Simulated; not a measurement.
Starting structure for a constructed model of the (111)A surface of zinc-blende ZnS, Zn-terminated, 2x2 Si adatom at H3 (bottom of the slab: 2 H on 4 bottom sites).

```xyz
35
Lattice="7.6984 0.0000 0.0000 -3.8492 6.6670 0.0000 0.0000 0.0000 29.0000" Properties=species:S:1:pos:R:3 pbc="T T T"
S      0.0000     0.0000     9.6114
S      3.8492     0.0000     9.6114
S     -1.9246     3.3335     9.6114
S      1.9246     3.3335     9.6114
Zn     1.9246     1.1112    10.3971
Zn     5.7738     1.1112    10.3971
Zn     0.0000     4.4447    10.3971
Zn     3.8492     4.4447    10.3971
S      1.9246     1.1112    12.7543
S      5.7738     1.1112    12.7543
S      0.0000     4.4447    12.7543
S      3.8492     4.4447    12.7543
Zn     0.0000     2.2223    13.5400
Zn     3.8492     2.2223    13.5400
Zn    -1.9246     5.5558    13.5400
Zn     1.9246     5.5558    13.5400
S      0.0000     2.2223    15.8971
S      3.8492     2.2223    15.8971
S     -1.9246     5.5558    15.8971
S      1.9246     5.5558    15.8971
Zn     0.0000     0.0000    16.6828
Zn     3.8492     0.0000    16.6828
Zn    -1.9246     3.3335    16.6828
Zn     1.9246     3.3335    16.6828
S      0.0000     0.0000    19.0400
S      3.8492     0.0000    19.0400
S     -1.9246     3.3335    19.0400
S      1.9246     3.3335    19.0400
Zn     1.9246     1.1112    19.8257
Zn     5.7738     1.1112    19.8257
Zn     0.0000     4.4447    19.8257
Zn     3.8492     4.4447    19.8257
H      0.0000     0.0000     8.1914
H      1.9246     3.3335     8.1914
Si     0.0000     2.2223    20.8086
```

Computed with PBE (plane waves to 420 eV, PAW).

Slab: 35 atoms, 12.6 Å thick at the start with caps and adatoms (thin: gaps and levels are the slab's own); k 3x3x1, smearing 0.025 eV, dipole-corrected; 8 atoms held, the rest relaxed; held to the start's symmetry, so lower structures may exist; no spin, no spin-orbit, no U. Held atoms (counted from 1): 9, 10, 11, 12, 13, 14, 15, 16.

Task: Which atoms move most when this structure relaxes, how far, and what energy is gained?

Result: the energy falls by 2.18 eV. In PBE it lies 0.14 eV a 1x1 cell over the lowest computed structure of the same composition (2x2 Si adatom at T4). Moves over a fifth of the largest (Å, atoms counted from 1):

```csv
atom,Δx,Δy,Δz
Zn32,0.00,0.00,-0.64
Si35,0.00,0.00,0.48
S26,0.00,0.00,0.37
Zn29,-0.05,0.03,0.30
Zn30,0.05,0.03,0.30
Zn31,0.00,-0.06,0.30
H33,0.05,-0.03,0.27
H34,0.06,-0.03,0.27
Zn6,-0.19,0.11,-0.01
Zn7,-0.19,0.11,-0.01
Zn22,0.00,0.00,0.21
S1,-0.01,0.01,0.20
S4,-0.01,0.01,0.20
Zn5,0.17,-0.10,0.02
Zn8,0.17,-0.10,0.01
S2,0.02,-0.01,-0.18
S3,0.02,-0.01,-0.17
```

Path of the relaxation:

```csv
step,E − E_final (eV)
1,2.183
2,1.004
3,0.344
4,0.067
5,0.002
6,0.000
7,0.000
```
